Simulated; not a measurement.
Start from ZrN in the rock salt structure (space group Fm-3m, No. 225; a = 4.595 Å; relaxed with 0.1 eV smearing). Axes: x, y, z lie along the cube axes.

Level of theory: PBE, no spin-orbit coupling.

Base values:

| Property | Value |
|---|---|
| Pressure | 0.0 GPa |

One thing is altered: tensor shear ε_xy = −3.91 % (engineering shear γ = -0.0782), atoms relaxed at fixed cell.

What does the calculation give for the pressure and energy relative to the base after the change?

The pressure (mean of the normal stresses, compression positive) goes from zero to 0.4 GPa; the energy increases by 28 meV/atom.

The cells carry an imposed strain or load. No phonon test of stability was made. All final runs are without spin polarisation. An odd electron count without spin: ZrN.
